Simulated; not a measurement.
Take AgI in the rock salt structure (space group Fm-3m, No. 225; a = 6.031 Å; a model cell, its experimental status unchecked) as the base.

Method: PBE-D3(BJ)/PAW, scalar-relativistic without spin-orbit coupling.

Before the change:

The valley order comes out as X along ⟨100⟩ 0.55 eV; Γ 1.06 eV and the electron mass comes out as 0.44 mₑ along k, 0.22 mₑ across (at X). The pressure is 0.00 GPa.

Modification: an isotropic linear strain of −0.79 %, atoms relaxed at fixed cell.

Task: How does this affect the valley order, electron mass, pressure and energy relative to the base?

Result: The valley order (the lowest conduction-band minima on the path, energy above the VBM, named in the base's zone) becomes X along ⟨100⟩ 0.49 eV; Γ 1.09 eV (base: X along ⟨100⟩ 0.55 eV; Γ 1.06 eV); the electron mass becomes 0.45 mₑ along k, 0.22 mₑ across (at X) (base: 0.44 mₑ along k, 0.22 mₑ across (at X)); the pressure goes from zero to 1.10 GPa; the energy grows by 2.2 meV/atom.

With I present, leaving out spin-orbit coupling can change the band edges. The levels and masses belong to the bands next to the band gap. Masses are band curvatures over ±0.01 Å⁻¹ around the edge. Along k means along the line from Γ to the band edge. Whether these cells are dynamically stable was not tested. The base started in Pnma and relaxed to Fm-3m at this level. This is not the structure that AgI has at room temperature and ambient pressure.
